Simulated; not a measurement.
Consider a (001) superlattice of 1 double layers of AlP and 13 of GaP (both in the zinc blende type), in-plane lattice that of GaAs; the cell holds Al1P14Ga13.

The numbers are results of PBE (plane waves to 420 eV, PAW), not measurements. No spin–orbit coupling; PBE gaps are too small against experiment. Its k-point mesh 6×6×1, Fermi–Dirac width 0.01 eV.

Question: Predict its period and gap.

Answer: 
- period: 37.05 Å
- in-plane lattice vector: 4.064 Å
- strain of bulk AlP held on this lattice, in plane and along the normal: +4.35 %, then -4.48 %
- strain of bulk GaP held on this lattice, in plane and along the normal: +4.38 %, then -3.78 %
- PBE gap of the superlattice over the mesh and listed points off it: 0.95 eV
